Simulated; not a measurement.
```yaml
crystal:
  lattice:
    - [2.73916, 0.00000, 0.00000]
    - [-1.36958, 2.37218, 0.00000]
    - [0.00000, 0.00000, 15.64871]
  atoms:
    - { symbol: Ir, position: [0.00000, 0.00000, 0.99983] }
    - { symbol: Ir, position: [0.66667, 0.33333, 0.14341] }
    - { symbol: Ir, position: [0.33333, 0.66667, 0.28558] }
    - { symbol: Ir, position: [0.00000, 0.00000, 0.42870] }
    - { symbol: Ir, position: [0.66667, 0.33333, 0.57087] }
    - { symbol: Ir, position: [0.33333, 0.66667, 0.71446] }
    - { symbol: Ir, position: [0.66667, 0.33333, 0.85714] }
```

All values below come from PBE (plane waves to 420 eV, PAW). No spin–orbit coupling. Its k-point mesh 27×27×7, Fermi–Dirac width 0.1 eV.

### Question
Which polytype is this, and how does it compare with the cubic form?

### Answer
Ir 7H (hcccchc), stacking ACBACBC, hexagonality 29 %, space group P-3m1 (a stacking that need not occur in nature); +20 meV/atom against 3C, layer spacing over a = 0.8161 (ideal 0.8165).
